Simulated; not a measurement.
A computed series for FeSb2: pressure series

Take FeSb₂ (space group Pnnm, No. 58; a = 5.773 Å, b = 6.429 Å, c = 3.119 Å; non-magnetic) as the base.

Cell and atoms are relaxed at each pressure.

All numbers come from PBEsol, without spin-orbit coupling.

```tsv
case	density	shortest interatomic distance
base	8.59 g/cm³	2.526 Å
pressure −2 GPa	8.44 g/cm³	2.542 Å
pressure −1 GPa	8.51 g/cm³	2.534 Å
pressure 0.3 GPa	8.61 g/cm³	…
pressure 0.7 GPa	…	2.521 Å
pressure 1.5 GPa	8.70 g/cm³	2.516 Å
pressure 3 GPa	8.80 g/cm³	2.506 Å
pressure 5 GPa	8.93 g/cm³	2.494 Å
pressure 7.5 GPa	…	…
pressure 10 GPa	9.23 g/cm³	2.466 Å
```

Complete the table.


- pressure 0.3 GPa, shortest interatomic distance: 2.524 Å
- pressure 0.7 GPa, density: 8.64 g/cm³
- pressure 7.5 GPa, density: 9.08 g/cm³
- pressure 7.5 GPa, shortest interatomic distance: 2.479 Å

Load acts through the strain it causes; cell and atoms are relaxed under it. Stability against distortions was not tested. Competing high-pressure phases were not computed. Starting moments died away, wholly or in part, for the base; another magnetic solution may exist. The base started in Pnn2 and relaxed to Pnnm at this level. The final runs are not spin-polarised.
